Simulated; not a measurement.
MD of several systems (alloy or silicide melt) near zero pressure, cells of 48 to 64 atoms. Calculation: PBE (plane waves, PAW). Each row is a separate MD run. On one frame of each DFT run, denser k-meshes moved the pressure by 0.06 to 0.16 GPa and the forces by up to 0.11 eV/Å rms.

A. AgSn23, 523 K
B. SiGe, 1311 K (no melting point cited, so perhaps supercooled)
C. Si2Mo, 2488 K (above the melting point)
D. Si3Ge, 1403 K (no melting point cited, so perhaps supercooled)

### Question
Order them by mean frequency of the vibrational density of states (THz; from the atoms' velocities, with the diffusive part of the liquid included), lowest first.

### Answer
A (1.9), B (3.8), D (4.5), C (5.6)
